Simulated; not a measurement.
Structures of equal composition on the (111) surface of fcc Ir: a layer of In in place of the second plane; a layer of In in place of the third plane. The slabs share one bottom face, and each structure is named by its start. These are constructed structures in small cells; real faces may alloy, dewet or reconstruct in larger ones, and not all known structures of the face are among them. Slabs of about 11 Å, Fermi-Dirac smearing of 0.1 eV. Bottom of the slabs: a bare face, its two planes held. Relaxed from the named starts with such symmetry as they have, on meshes of like density; energies extrapolated to zero smearing; spin only where a row says so; no spin-orbit coupling, no U. Brackets mark spin-polarised runs, whose order is one that fits the cell.

Level of theory: PBE (plane waves to 420 eV, PAW).

Task: Put the candidates in order of energy per 1x1 cell, lowest first, for PBE.

Result: a layer of In in place of the second plane (0.000 eV), a layer of In in place of the third plane (0.286 eV)
